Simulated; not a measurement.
# MoTe2: thickness series

Base system: MoTe2 in the 2H-MoS2 type structure (space group P6_3/mmc, No. 194; a = 3.497 Å, c = 13.696 Å; layered, stacked along the Cartesian z axis).

Free-standing slabs (3 atom(s) a layer) normal to the stacking axis with 15 Å of vacuum; in-plane cell relaxed.

Method: PBE-D3(BJ) (plane waves to 420 eV, PAW, without spin-orbit coupling).

Notes on the quantities. excess energy per area of both faces: slab less bulk energy over the cell's area: twice a surface energy.

```csv
case,excess energy per area of both faces,band gap,shortest interatomic distance
base,–,0.60 eV,2.716 Å
1 layer,0.60 J/m²,1.19 eV,2.719 Å
2 layers,0.62 J/m²,0.83 eV,2.717 Å
3 layers,0.63 J/m²,0.72 eV,2.717 Å
```

The excess energy carries the mismatch between the slab's and the bulk's meshes. Spin-orbit coupling, missing from the scalar runs, can matter with Te. Stability against distortions was not tested. The program warned that a D3 coordination switch lies within reach, so dispersion energies are less smooth here.

The program is a quantum-chemistry and plane-wave code.
